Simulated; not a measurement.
Consider Ag2S in the anti-fluorite structure (space group Fm-3m, No. 225; a = 6.1913 Å; a model cell, its experimental status unchecked). Axes: x, y, z lie along the cube axes.

All numbers come from DFT with r2SCAN, PAW potentials and a 500 eV plane-wave cutoff, without spin-orbit coupling.

Free-standing slabs (3 atom(s) a layer) normal to [111] with 15 Å of vacuum; in-plane cell held at bulk.

One change was made to it. Results:

The shortest interatomic distance shrinks by 0.087 Å (2.681 Å → 2.594 Å); the band gap remains zero.

Problem. Which of these changes matches the shifts?
A) 5 layers
B) 1 layer
C) 2 layers

Solution. B, 1 layer. For comparison, the shortest interatomic distance in the other runs: 2 layers gives 2.528 Å; 5 layers gives 2.529 Å.

Whether these cells are dynamically stable was not tested. The final runs are not spin-polarised. This is not the structure that Ag2S has at room temperature and ambient pressure. The zero or small gap of Ag2S can change with the level of theory.
